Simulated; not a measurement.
```xyz
32
Lattice="4.0503 0.0000 0.0000 0.0000 6.6741 0.0000 0.0000 0.0000 27.8331" Properties=species:S:1:pos:R:3 pbc="T T T"
Ga     0.0000     0.0730     0.0314
P      0.0000     2.5300     0.0131
Ga     2.0251     3.4101     1.0552
P      2.0251     5.8670     1.0735
Ga     2.0251    -0.0175     3.3303
As     2.0251     2.4971     3.3680
Ga     0.0000     3.3350     4.5367
As     0.0000     5.8345     4.5167
Ga     0.0000     0.0009     6.8558
As     0.0000     2.4970     6.8719
Ga     2.0251     3.3380     8.0377
As     2.0251     5.8348     8.0259
Ga     2.0251     0.0016    10.3646
As     2.0251     2.4984    10.3742
Ga     0.0000     3.3389    11.5418
As     0.0000     5.8357    11.5340
Ga     0.0000     0.0021    13.8720
As     0.0000     2.4989    13.8792
Ga     2.0251     3.3392    15.0478
As     2.0251     5.8359    15.0405
Ga     2.0251     0.0018    17.3780
As     2.0251     2.4986    17.3857
Ga     0.0000     3.3387    18.5552
As     0.0000     5.8354    18.5455
Ga     0.0000     0.0009    20.8821
As     0.0000     2.4977    20.8938
Ga     2.0251     3.3380    22.0640
As     2.0251     5.8341    22.0478
Ga     2.0251    -0.0021    24.3830
As     2.0251     2.4974    24.4031
Ga     0.0000     3.3195    25.5894
As     0.0000     5.8342    25.5518
```

Level of theory: PBE (plane waves to 420 eV, PAW). Scalar-relativistic, without spin–orbit coupling; PBE gaps are too small against experiment. Its k-point mesh 8×5×1, Fermi–Dirac width 0.01 eV.

Question: This cell holds two materials in layers. Name them, and give its gap.

Answer: A (10-10) superlattice of 1 layers of GaP and 7 of GaAs (both in the wurtzite type), in-plane lattice that of GaAs; the cell holds Ga16P2As14 (GaP and GaAs held in this type, which need not be the stable form).
* **strain of bulk GaP held on this lattice, in plane and along the normal**: +4.34 %, then -1.96 %
* **PBE gap of the superlattice over the mesh and listed points off it**: 0.25 eV
